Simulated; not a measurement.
Step 2 of the relaxation of Zr on the Li site in ferroelectric LiNbO3, charge +2: positions (Å) and forces (eV/Å). The numbers are results of PBE, PAW (plane waves to 420 eV), not measurements. 2×2×2 Γ-centred k-points, spin-polarised from a moment of 1 μB. The relaxation began from the geometry relaxed at the charge before, with small random moves.

```
120
Lattice="-5.1906 8.9903 0.0000 10.3811 0.0000 0.0000 0.0000 0.0000 -14.0147" Properties=species:S:1:pos:R:3:forces:R:3 pbc="T T T"
Zr    -0.0012     0.0189    -3.1310    0.0073   -0.3222    0.0850
Li     0.0025    -0.0022   -10.0677    0.0102    0.0081   -0.0283
Li     2.6188     1.4586    -5.4333   -0.0528   -0.0040    0.0105
Li     2.6185     1.4972   -12.3890   -0.0076   -0.0006   -0.0059
Li     0.0153     3.0261    -0.7590   -0.0262   -0.0547   -0.0092
Li     0.0179     2.9962    -7.7720    0.0072    0.0136   -0.0062
Nb     0.0113     0.0021    -7.0100   -0.0239   -0.0698    0.0652
Nb     0.0022     0.0205   -13.9456   -0.0690   -0.2585   -0.3615
Nb     2.7619     1.5257    -2.3377    0.0699   -0.1272   -0.3490
Nb     2.5713     1.4942    -9.3472    0.1471    0.0093   -0.0644
Nb     0.1053     3.1356    -4.7449   -0.3709    0.0747   -0.2043
Nb     0.0069     3.0173   -11.6478   -0.0047    0.0029   -0.0840
O      1.9196     0.0406    -3.8283    0.1451    0.0117    0.0855
O      3.2365     0.0336   -10.7919   -0.0062    0.0548    0.0466
O      1.5992     0.1641    -8.4417   -0.0978   -0.0655   -0.0067
O      3.6270     0.1436    -1.4199   -0.0323    0.1029   -0.0909
O      0.9570     1.2101    -1.5684   -0.0615   -0.0379    0.0796
O      4.2610     1.2842    -8.4514   -0.0777    0.0318   -0.0593
O     -0.6483     1.5484   -13.1382   -0.0827    0.1294    0.1302
O      0.6421     1.5230    -6.0964    0.0156    0.1139    0.0782
O      1.0146     1.6722   -10.7794    0.0285   -0.0450    0.0596
O      4.1795     1.6734    -3.7782   -0.1494   -0.1841    0.2203
O      1.6358     2.7998    -3.7531    0.2323   -0.0952    0.1133
O      3.5427     2.7879   -10.7707   -0.0518   -0.0297    0.0214
O      1.9579     3.0190    -8.4403   -0.0001    0.0647    0.0410
O      3.2574     3.0276    -1.4064    0.0838    0.1559    0.1284
O     -1.6054     3.1707    -6.1070    0.1249    0.0099    0.0120
O      1.5746     3.1476   -13.1179   -0.0369   -0.0231    0.0134
O     -0.9283     4.2939   -13.0947    0.0704   -0.0128    0.0221
O      0.9487     4.2907    -6.1262   -0.0634   -0.0883    0.0741
Li     5.2110    -0.0631    -3.0394    0.0161    0.0270   -0.0223
Li     5.1912     0.0109   -10.0976   -0.0129   -0.0117    0.0103
Li     7.8249     1.4769    -5.4372   -0.0016    0.0739    0.0254
Li     7.7794     1.5101   -12.3894   -0.0060    0.0114   -0.0194
Li     5.1989     2.9943    -0.5882    0.0171   -0.0038   -0.0099
Li     5.1922     3.0003    -7.8472    0.0006   -0.0105    0.0197
Nb     5.1487     0.0444    -7.0541   -0.0528   -0.1261   -0.0950
Nb     5.2005    -0.0136   -13.9619   -0.0806   -0.0023   -0.0743
Nb     7.6854     1.6008    -2.3610   -0.2869    0.1394   -0.1235
Nb     7.8108     1.4732    -9.3505   -0.0876   -0.0139    0.0379
Nb     5.2018     2.9949    -4.7509    0.0487   -0.0421   -0.4182
Nb     5.1944     2.9974   -11.6412    0.0278    0.0090   -0.0711
O      7.1575     0.0268    -3.7633    0.1412   -0.0314   -0.0287
O      8.4420     0.0490   -10.7802   -0.0020    0.0258    0.0337
O      6.7915     0.1795    -8.4435    0.0561    0.0375   -0.0427
O      8.8804     0.2196    -1.5554   -0.0415   -0.0192    0.0060
O      6.1264     1.3042    -1.4054   -0.0066   -0.0477   -0.0249
O      9.4481     1.3014    -8.4453    0.0394   -0.0475   -0.0041
O      4.5603     1.5366   -13.1075   -0.0197    0.0411    0.0432
O      5.8424     1.5341    -6.1082   -0.0065    0.1378    0.1277
O      6.2035     1.6733   -10.7673    0.0278   -0.0054   -0.0174
O      9.3995     1.6715    -3.8091   -0.0440   -0.0720   -0.0339
O      6.8531     2.7854    -3.7696    0.0390   -0.0202    0.0931
O      8.7335     2.7879   -10.7856    0.0012    0.0128    0.0027
O      7.1491     3.0458    -8.4518   -0.0085   -0.0135   -0.0178
O      8.4288     3.0538    -1.4471    0.1094    0.2172    0.2090
O      3.6032     3.1757    -6.1021    0.0662   -0.0190    0.0724
O      6.7836     3.1817   -13.1090   -0.0489   -0.0304    0.0631
O      4.2335     4.2809   -13.1067    0.0519   -0.0137    0.0306
O      6.1330     4.2882    -6.0999    0.0226   -0.0423    0.0015
Li    -2.5551     4.5379    -3.0266    0.0027   -0.0686   -0.0226
Li    -2.5972     4.4892   -10.0939   -0.0090    0.0034   -0.0032
Li    -0.0010     6.0024    -5.4688    0.0071    0.0109    0.0007
Li     0.0030     5.9940   -12.3687   -0.0131    0.0236   -0.0190
Li    -2.6093     7.4914    -0.7688   -0.0090   -0.0403    0.0283
Li    -2.5915     7.4793    -7.8071    0.0213   -0.0078    0.0522
Nb    -2.6080     4.4248    -7.0592    0.0083    0.0391    0.0910
Nb    -2.5738     4.5008   -13.9721   -0.0093   -0.0375   -0.1305
Nb     0.0008     6.0067    -2.3019    0.0496   -0.1087   -0.0419
Nb     0.0004     5.9926    -9.3254    0.0270    0.0562   -0.0228
Nb    -2.5327     7.3494    -4.7447    0.1173    0.1033   -0.1376
Nb    -2.5830     7.4819   -11.6666    0.0373   -0.0139   -0.0520
O     -0.6526     4.5427    -3.7763    0.0326    0.0966    0.0163
O      0.6603     4.5380   -10.7654   -0.0209   -0.0242   -0.0312
O     -1.0044     4.6698    -8.4317   -0.0145   -0.0305    0.0426
O      1.0252     4.6706    -1.4438   -0.0297   -0.0272    0.0604
O     -1.6582     5.7921    -1.4388   -0.0257   -0.0766    0.0035
O      1.6527     5.7866    -8.4356    0.0378   -0.0133    0.0343
O     -3.2397     6.0465   -13.1301   -0.0209    0.0686    0.0547
O     -1.9640     6.0415    -6.1193    0.0119   -0.0822   -0.0406
O     -1.5842     6.1660   -10.7712    0.0107   -0.0174    0.0055
O      1.5779     6.1577    -3.7806    0.0099    0.0253   -0.0241
O     -0.9219     7.2782    -3.7741   -0.0766    0.0255   -0.0411
O      0.9517     7.2922   -10.7717   -0.0297   -0.0311    0.0376
O     -0.6349     7.5289    -8.4392   -0.0131    0.0221    0.0170
O      0.6478     7.5424    -1.4321    0.0636    0.0348    0.0180
O     -4.1952     7.6825    -6.0783    0.0078   -0.0362   -0.0249
O     -0.9991     7.6554   -13.0947   -0.0077   -0.0395    0.0597
O     -3.5257     8.7939   -13.1365    0.0248   -0.0366   -0.0317
O     -1.6450     8.7821    -6.1270   -0.0357   -0.0296    0.1281
Li     2.5461     4.5226    -3.0402   -0.0239   -0.0074   -0.0054
Li     2.6140     4.4976   -10.0893   -0.0015    0.0114   -0.0006
Li     5.1665     5.9977    -5.4270    0.0183    0.0324    0.0211
Li     5.1864     5.9845   -12.4057    0.0126   -0.0003   -0.0025
Li     2.5906     7.5000    -0.7412    0.0411    0.0315   -0.0020
Li     2.5899     7.5066    -7.7956   -0.0085   -0.0062    0.0125
Nb     2.6659     4.5161    -7.0612   -0.0261    0.0353   -0.0712
Nb     2.5713     4.4997   -13.9530    0.0066    0.1149   -0.1596
Nb     5.1241     5.8398    -2.3347    0.1816   -0.0024   -0.2993
Nb     5.2082     6.0265    -9.3532    0.0485   -0.0795    0.0112
Nb     2.4661     7.4899    -4.7634   -0.2097   -0.0704    0.1414
Nb     2.5895     7.4915   -11.6576   -0.0034    0.0482   -0.0521
O      4.5492     4.5300    -3.7859   -0.0414    0.3163    0.3077
O      5.8350     4.5384   -10.7735    0.0166   -0.0051    0.0013
O      4.1764     4.6683    -8.4505    0.0159    0.0323   -0.0398
O      6.1869     4.6422    -1.4045   -0.0452    0.0700   -0.0421
O      3.5057     5.7685    -1.4225   -0.0865   -0.0368    0.0391
O      6.8360     5.7905    -8.4402   -0.0571    0.0095   -0.0626
O      1.9378     6.0372   -13.0892   -0.0136   -0.0004    0.0036
O      3.2418     6.0317    -6.1037    0.0346   -0.0653   -0.0263
O      3.6115     6.1726   -10.7918   -0.0024   -0.0095    0.0308
O      6.7839     6.1792    -3.7687   -0.0123   -0.0738    0.0675
O      4.2561     7.2986    -3.7950   -0.0111    0.0563   -0.0752
O      6.1311     7.2787   -10.7837   -0.0357   -0.0053    0.0421
O      4.5408     7.5313    -8.4459    0.0092    0.0751   -0.0231
O      5.7562     7.5519    -1.5954    0.1908    0.1118    0.2892
O      1.0155     7.6697    -6.1191    0.0167    0.0557    0.0460
O      4.1838     7.6579   -13.1500    0.0165    0.0363    0.0312
O      1.6746     8.7906   -13.1124    0.0996   -0.0754    0.0232
O      3.5591     8.7717    -6.0899    0.0286    0.0869   -0.0221
```

The cell's energy here lies 0.11 eV above the relaxed end, reached after 11 steps.
